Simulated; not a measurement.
TiAl (P-6m2, No. 187; start mp-1217008; another space group than a measured phase of this formula), treated with PBEsol (plane waves, PAW).

The run printed, among other lines:

```
Relaxation: its limit of steps is 80 (relax.max_steps)
Crystal: 2 atoms, lattice volume = 33.100 Å³
Basis set: ecut = 520 eV, 917 PW (Γ), exchange–correlation on 48×48×72 points (8 copies of the dense FFT grid, shifted against one another)
Bands: 12, of which v1, the nominal top of the filled ones, is band 8 counted from 1 (7 counted from 0)
Symmetry: 12 space group operations
Space group: P-6m2 (ITA 187), of the structure as read, at distance tolerance 3.2e-5 Å
k-points: 427 of 6912 (time reversal used)
Initial density: superposition of atomic densities (chi_scale 0.1, normalization cell, long waves kept (reshape's long-wave potential 0.00 eV rms))
Functional: x = pbesol(κ = 0.804, μ = 0.12345679012345678), c = pbesol(β = 0.046)
SCF iter   1: F=—  HF=-2999.305787 eV  |F-HF|=—  |Δ(HF+E_count)|=         —  Δρ=4.43e-2  dr2=9.04e-1
SCF iter   2: F=—  HF=-2999.091266 eV  |F-HF|=—  |Δ(HF+E_count)|=   2.15e-1  Δρ=2.25e-2  dr2=3.91e-1
  ...
SCF 1 converged in 7 iterations: F = -2998.959511 eV  dr2 = 2.21e-9
Crystal: 2 atoms, lattice volume = 33.100 Å³
Basis set: ecut = 520 eV, 905 PW (Γ), exchange–correlation on 48×48×72 points (8 copies of the dense FFT grid, shifted against one another)
Initial density: handed on by an earlier stage of this run
SCF 2 converged in 6 iterations: F = -2998.959588 eV  dr2 = 1.64e-12
Crystal: 2 atoms, lattice volume = 33.100 Å³
SCF iter   7: F=-2998.959589 eV  HF=-2998.959589 eV  |F-HF|=9.09e-13  |Δ(HF+E_count)|=  4.55e-13  Δρ=1.38e-9  dr2=2.56e-16
SCF iter   8: F=-2998.959589 eV  HF=-2998.959589 eV  |F-HF|=9.09e-13  |Δ(HF+E_count)|=  4.55e-13  Δρ=4.31e-10  dr2=2.28e-17
SCF 3 converged in 8 iterations: F = -2998.959589 eV  dr2 = 2.28e-17
SCF converged after 8 iterations
Free energy (F): -2998.959589 eV
Internal energy: -2998.937201 eV  (E = F + TS)
E sigma→0 (E₀):  -2998.948395 eV
Fermi energy:    10.376468 eV
--- Forces (eV/Å), atoms counted from 1 ---
  atom   1  Ti     0.00000000    -0.00000000     0.00000000
  atom   2  Al    -0.00000000     0.00000000    -0.00000000
--- Stress (GPa, compression-positive) ---
       -2.118148       0.000000       0.000000
       -0.000000      -2.118148      -0.000000
        0.000000      -0.000000      -2.089228
  P = ⅓ Tr σ = -2.1085 GPa (-21.085 kbar)
```

Q: Write an input file that produces this run.

A: One answer among several that fit: 
Input:
```yaml
crystal:
  lattice:
    - [2.8678719557, 0.0, 0.0]
    - [-1.4339359778, 2.4836499684, 0.0]
    - [0.0, 0.0, 4.6470345832]
  atoms:
    - { symbol: Ti, position: [0.0, 0.0, 0.0] }
    - { symbol: Al, position: [0.3333333333, 0.6666666667, 0.5] }
basis:
  ecutwfc: 520
  ecutrho_ratio: 4
  xc_grid: 2
kpoints:
  mp_grid: { grid: [24, 24, 12] }
hamiltonian:
  xc: pbesol
  dispersion: none
  pseudopotentials: { paw: { folder: ./paw }, kind: paw }
scf:
  occupations: { method: fermi_dirac, width: 0.05 }
output:
  forces: true
  stress: true
  eigenvalues: true
relax:
  f_tol: 0.004
  escape_saddle: false
  max_steps: 80
  cell: { stress_tol: 0.02, fix: [volume] }
```

The cell is one volume of an energy–volume scan, off the minimum.

The PAW data were made under PBE.

Note: the run has no spin polarisation, so it can have missed a magnetic state. Note: the relaxation could not lower the start's symmetry, so the cell can be a saddle point above a distorted one.

A start named mp-… is a Materials Project structure, which can be a computed phase never made.
